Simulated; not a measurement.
Base system: AlRu in the CsCl type structure (space group Pm-3m, No. 221; a = 3.0048 Å; relaxed with 0.1 eV smearing). Axes: x, y, z lie along the cube axes.

The values are results of an electronic-structure code, PBE, PAW, cutoff 420 eV, no spin-orbit coupling, not measurements.

Before the change:

* **Shortest interatomic distance**: 2.602 Å

One thing is altered: biaxial strain −2.01 %, plane normal [111], relaxed out of plane (Cartesian); in-plane vectors clamped, the third vector and the atoms free.

### Question
How does this affect the out-of-plane strain?

### Answer
The out-of-plane strain comes out as +1.46 %.

### Question
What happens to the shortest interatomic distance?

### Answer
The shortest interatomic distance shrinks by 0.042 Å, from 2.602 Å to 2.560 Å.

No phonon test of stability was made. All final runs are without spin polarisation.
